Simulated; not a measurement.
Where the default PAW files enter, the runs use the earlier of the program's two default sets.

By PBEsol, the system below comes out a metal.

Open channels of Co (P6_3/mmc, hcp (Mg type), 2 atoms a cell, 10.6 Å³ an atom, -6 GPa at this level) against energy

Calculation: PBEsol (plane waves, PAW).

Direction: normal of (001); mesh across the current 48×48; rigid bands, no spin-orbit coupling. The ferromagnetic order is imposed.

```json
[
 {"E − E_F (eV)": "-1.5", "G/A, both spins (10¹⁵ S/m²)": "1.8"},
 {"E − E_F (eV)": "-1.3", "G/A, both spins (10¹⁵ S/m²)": "1.9"},
 {"E − E_F (eV)": "-1.1", "G/A, both spins (10¹⁵ S/m²)": "2.0"},
 {"E − E_F (eV)": "-0.9", "G/A, both spins (10¹⁵ S/m²)": "2.2"},
 {"E − E_F (eV)": "-0.7", "G/A, both spins (10¹⁵ S/m²)": "2.3"},
 {"E − E_F (eV)": "-0.5", "G/A, both spins (10¹⁵ S/m²)": "1.8"},
 {"E − E_F (eV)": "-0.3", "G/A, both spins (10¹⁵ S/m²)": "1.3"},
 {"E − E_F (eV)": "-0.1", "G/A, both spins (10¹⁵ S/m²)": "1.4"},
 {"E − E_F (eV)": "0.1", "G/A, both spins (10¹⁵ S/m²)": "1.4"},
 {"E − E_F (eV)": "0.3", "G/A, both spins (10¹⁵ S/m²)": "1.3"},
 {"E − E_F (eV)": "0.5", "G/A, both spins (10¹⁵ S/m²)": "1.3"},
 {"E − E_F (eV)": "0.7", "G/A, both spins (10¹⁵ S/m²)": "1.4"},
 {"E − E_F (eV)": "0.9", "G/A, both spins (10¹⁵ S/m²)": "1.8"},
 {"E − E_F (eV)": "1.1", "G/A, both spins (10¹⁵ S/m²)": "2.0"},
 {"E − E_F (eV)": "1.3", "G/A, both spins (10¹⁵ S/m²)": "1.7"},
 {"E − E_F (eV)": "1.5", "G/A, both spins (10¹⁵ S/m²)": "(withheld)"}
]
```

Problem. Fill in the missing entries.

Solution. 
- 1.5, G/A, both spins (10¹⁵ S/m²): 1.0
